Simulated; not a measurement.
Input:

```
NaI
1.0
    0.00000     3.26405     3.16612
    3.26405     0.00000     3.16612
    3.26405     3.26405     0.00000
Na I
1 1
Direct
  0.00000   0.00000   0.00000
  0.50000   0.50000   0.50000
```

No spin polarisation.

Calculations: unnamed code, PBE, PAW, cutoff 420 eV, spin-orbit coupling left out. k-mesh 9×9×9 (Γ-centred); smearing 0.05 eV (Fermi–Dirac).

Predict the band gap, space group and pressure.


- Band gap: 3.65 eV
- Space group: I4/mmm (No. 139)
- Pressure (mean of the normal stresses, compression positive): 5.4 kbar

Spin-orbit coupling, missing from the scalar runs, can matter with I. The cells carry an imposed strain or load. No phonon test of stability was made. The cell was made from NaI in the rock salt structure (space group Fm-3m, No. 225) by this change: uniaxial strain ε_zz = −3.00 %.
